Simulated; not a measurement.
Take MgTe in the wurtzite structure (space group P6_3mc, No. 186; a = 4.609 Å, c = 7.501 Å) as the base. Axes: x lies along a and z along c of the hexagonal cell.

Structures relaxed with DFT with PBE, PAW potentials and a 420 eV plane-wave cutoff, no SOC, earlier PAW set.

Base:

Simulated powder pattern, Cu Kα, λ = 1.54184 Å (kinematic, ideal powder, no thermal factors, no anomalous dispersion; the 8 strongest lines at most, above 2 %, up to 2θ = 90°):

| 2θ (°) | I/Imax (%) | hkl |
|---|---|---|
| 22.27 | 45 | (100) |
| 23.72 | 37 | (002) |
| 25.28 | 100 | (101) |
| 32.77 | 24 | (102) |
| 39.09 | 41 | (110) |
| 42.67 | 44 | (103) |
| 46.24 | 36 | (112) |
| 47.13 | 18 | (201) |

After one change:

Simulated powder pattern, Cu Kα, λ = 1.54184 Å (kinematic, ideal powder, no thermal factors, no anomalous dispersion; the 8 strongest lines at most, above 2 %, up to 2θ = 90°):

```
2θ (°)  I/Imax (%)
------  ----------
22.28          100
23.73           82
25.15           74
25.28           74
25.41           73
39.09           91
42.43           33
42.67           32
```

Problem. Which change produced these results?
A. tensor shear ε_xz = −3.26 %
B. strain tensor (xx, yy, zz, yz, xz, xy) = (−1.81, +1.97, +0.90, +0.72, −1.83, −1.94) %
C. biaxial strain +3.68 %, plane normal [001], relaxed out of plane
D. tensor shear ε_xz = +0.70 %

Solution. D, tensor shear ε_xz = +0.70 %. Its volume per atom is 34.49 Å³ against 34.49 Å³, and its space group is Cc (No. 9).

No phonon test of stability was made.
